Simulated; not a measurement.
## MgSe: response to strain

Base system: MgSe in the rock salt structure (space group Fm-3m, No. 225; a = 5.5080 Å).

Strains are applied to the cell and any free atomic positions relax.

Level of theory: Kohn–Sham DFT with the PBE functional, run with PAW and 420 eV plane waves, without spin-orbit coupling.

```tsv
isotropic strain (%)	band gap (eV)
-3	1.92
-2	1.87
-1	1.82
-0.5	1.80
0	1.77
0.5	?
1.5	1.70
2	1.67
3	1.62
```

Problem. Fit E_g = E₀ + Dε (ε in %) to the rows shown and predict the withheld row.

Solution. Least squares on the printed values gives E₀ = 1.77 eV, D = -49.8 meV per % of strain (largest residual 0.00 eV); this predicts 1.75 eV, and the run gives 1.75 eV, in agreement.

No phonon test of stability was made.
